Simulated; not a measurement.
**(ZnSe)13/(ZnTe)5 zinc blende (001) superlattice on ZnSe**

A (001) superlattice of 13 double layers of ZnSe and 5 of ZnTe (both in the zinc blende type), in-plane lattice that of ZnSe; the cell holds Zn18Se13Te5. Offsets are the edge of ZnTe less that of ZnSe.

Methods: PBE (plane waves to 420 eV, PAW); HSE06 (plane waves to 420 eV, PAW). Geometries and values that name no level are of the first. Spin–orbit coupling is left out; with elements this heavy it can move edges by tenths of an eV. Its k-point mesh 6×6×1, Fermi–Dirac width 0.01 eV. HSE06 ran on meshes of its own (5×5×4, 5×5×3); its edges and gaps are taken over the mesh and over extra points off it, mostly where PBE has its edges.

```
Quantity                                                                                 Value
-----------------------------------------------------------------------  ---------------------
period                                                                                 53.87 Å
in-plane lattice vector                                                                4.054 Å
strain of bulk ZnTe held on this lattice, in plane and along the normal  -7.23 %, then +7.44 %
PBE gap of the superlattice over the mesh and listed points off it                     0.48 eV
valence offset, ZnTe less ZnSe (PBE)                                                  +0.90 eV
conduction offset, ZnTe less ZnSe (PBE)                                               +0.81 eV
alignment (PBE)                                                            type II (staggered)
valence offset, ZnTe less ZnSe (HSE06 edges on the PBE line-up)                       +1.04 eV
conduction offset, ZnTe less ZnSe (HSE06 edges on the PBE line-up)                    +0.85 eV
alignment (HSE06 edges on the PBE line-up)                                 type II (staggered)
```

```
CELL_PARAMETERS angstrom
      4.05397     0.00000     0.00000
      0.00000     4.05397     0.00000
      0.00000     0.00000    53.86671
ATOMIC_POSITIONS crystal
  Zn 0.00000 0.00000 0.00241
  Se 0.50000 0.00000 0.02907
  Zn 0.50000 0.50000 0.05571
  Se 0.00000 0.50000 0.08229
  Zn 0.00000 0.00000 0.10889
  Se 0.50000 0.00000 0.13549
  Zn 0.50000 0.50000 0.16210
  Se 0.00000 0.50000 0.18871
  Zn 0.00000 0.00000 0.21533
  Se 0.50000 0.00000 0.24196
  Zn 0.50000 0.50000 0.26859
  Se 0.00000 0.50000 0.29522
  Zn 0.00000 0.00000 0.32186
  Se 0.50000 0.00000 0.34850
  Zn 0.50000 0.50000 0.37513
  Se 0.00000 0.50000 0.40177
  Zn 0.00000 0.00000 0.42840
  Se 0.50000 0.00000 0.45503
  Zn 0.50000 0.50000 0.48166
  Se 0.00000 0.50000 0.50828
  Zn 0.00000 0.00000 0.53489
  Se 0.50000 0.00000 0.56150
  Zn 0.50000 0.50000 0.58810
  Se 0.00000 0.50000 0.61470
  Zn 0.00000 0.00000 0.64129
  Se 0.50000 0.00000 0.66792
  Zn 0.50000 0.50000 0.69458
  Te 0.00000 0.50000 0.72541
  Zn 0.00000 0.00000 0.75612
  Te 0.50000 0.00000 0.78691
  Zn 0.50000 0.50000 0.81770
  Te 0.00000 0.50000 0.84850
  Zn 0.00000 0.00000 0.87929
  Te 0.50000 0.00000 0.91008
  Zn 0.50000 0.50000 0.94087
  Te 0.00000 0.50000 0.97158
```
